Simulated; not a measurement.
HfSiO4: strain tensor (xx, yy, zz, yz, xz, xy) = (−1.38, +1.42, +0.34, −0.15, +0.62, −0.36) %

Take HfSiO$_{4}$ (space group I4_1/amd, No. 141; a = 6.645 Å, c = 6.014 Å) as the base. Axes: x, y, z lie along a, b, c of the conventional cell.

Now apply this change: the symmetric strain tensor [-0.0138 -0.0036 0.0062; -0.0036 0.0142 -0.0014; 0.0062 -0.0014 0.0034], atoms relaxed at fixed cell.

All numbers come from PBE (PAW; 420 eV plane waves; no SOC). Settings: 6×6×6 k-points, 0.05 eV Fermi–Dirac smearing.

The space group changes from I4_1/amd (No. 141) to P-1 (No. 2) and the shortest interatomic distance remains 1.638 Å. The energy increases by 5.4 meV/atom and the pressure (mean of the normal stresses, compression positive) goes from zero to -0.68 GPa. The band gap decreases by 0.04 eV (5.33 eV → 5.29 eV) (an upper bound: an edge found on the path is not a true extremum; both cells) and the largest internal atomic displacement is 0.020 Å. The stress (xx, yy, zz, yz, xz, xy; compression positive) is (4.35, -4.94, -1.44, 0.28, -1.36, 0.35) GPa.

Final structure:

```yaml
crystal:
  lattice:
    - [-3.27002, 3.37734, 2.99189]
    - [3.30731, -3.38606, 3.04273]
    - [3.24643, 3.36247, -3.00153]
  atoms:
    - { symbol: O, position: [0.13505, 0.31923, 0.81682] }
    - { symbol: O, position: [0.61495, 0.93077, 0.68318] }
    - { symbol: O, position: [0.24793, 0.93037, 0.31556] }
    - { symbol: O, position: [0.50207, 0.31963, 0.18444] }
    - { symbol: O, position: [0.68086, 0.86486, 0.18490] }
    - { symbol: O, position: [0.06902, 0.75392, 0.68464] }
    - { symbol: O, position: [0.06914, 0.38514, 0.31510] }
    - { symbol: O, position: [0.68098, 0.49608, 0.81536] }
    - { symbol: Si, position: [0.49712, 0.49801, 0.00140] }
    - { symbol: Si, position: [0.25288, 0.75199, 0.49860] }
    - { symbol: Hf, position: [0.75167, 0.25177, 0.50022] }
    - { symbol: Hf, position: [0.99833, 0.99823, 0.99978] }
```

Cost of the whole job for the changed cell (relaxation, final SCF and bands): about 6 core-minutes (a rough figure).

Spin-orbit coupling, missing from the scalar runs, can matter with Hf. Whether these cells are dynamically stable was not tested.
